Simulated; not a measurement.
Surface energy of the (311) surface of bcc V in its 1x1 cell, outermost plane spacing 0.45 Å in the ideal cut, worked from total energies, which count from the potentials' own zero.

Computed with RPBE, at the PBE geometry (plane waves to 420 eV, PAW).

Set-up: 24 atoms, 10.4 Å thick at the start (thin: gaps and levels are the slab's own); mesh 9x6x1; 0.1 eV smearing; dipole correction on; single point; on the structure that PBE left under its start's symmetry; no spin, no spin-orbit, no U.

```
quantity                                            value
-----------------------------------------  --------------
slab, V24                                  -69994.3724 eV
bulk cell, V, on the slab's in-plane mesh   -2916.8203 eV
area of one face                                29.793 Å²
```

Task: What surface energy follows, as the mean over the slab's two faces?

Result: the slab holds N = 24 bulk cells, so E(slab) − N·E(bulk) = 9.315 eV. Divided by 2A = 59.59 Å² this is 156.3 meV/Å², and with 1 eV/Å² = 16.02 J/m², γ = 2.50 J/m².
